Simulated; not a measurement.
Ca (Fm-3m), the program with LDA, DFPT electron-phonon coupling, linearised Boltzmann equation: Condition of this run: functional LDA. phonon-limited resistivity 16.6 μΩ·cm at 300 K, 19.8 μΩ·cm at 400 K.

**Question.** What temperature coefficient of resistance follows, and how does it compare with 1/T?

**Answer.** (ρ₄₀₀ − ρ₃₀₀)/(100 K × ρ₃₀₀) = 1.93×10⁻³ K⁻¹, against 1/T = 3.33×10⁻³ K⁻¹ for a resistivity proportional to T. It lies lower, likely because thermal smearing samples bands that change quickly near the Fermi level.

**Question.** What is the classical skin depth at 10 GHz (nonmagnetic, μ₀ = 1.257×10⁻⁶ H/m)?

**Answer.** δ = √(ρ/(π f μ₀)) = 2050 nm.

A metal at this level (no band gap). Only scattering by harmonic phonons is included (no impurities, grain boundaries, electron-electron scattering or thermal expansion). Spin-orbit coupling is left out. Halving the electron mesh (28x28x28) moves the resistivity by up to 1 % at 300 K and by 2.3 % at 400 K, so the temperature coefficient is rough. The cell was relaxed with LDA, and the resistivity comes out several times above calcium's measured one. Smearing 0.20 eV; phonons on a 5x5x5 q mesh, which this run doesn't test.
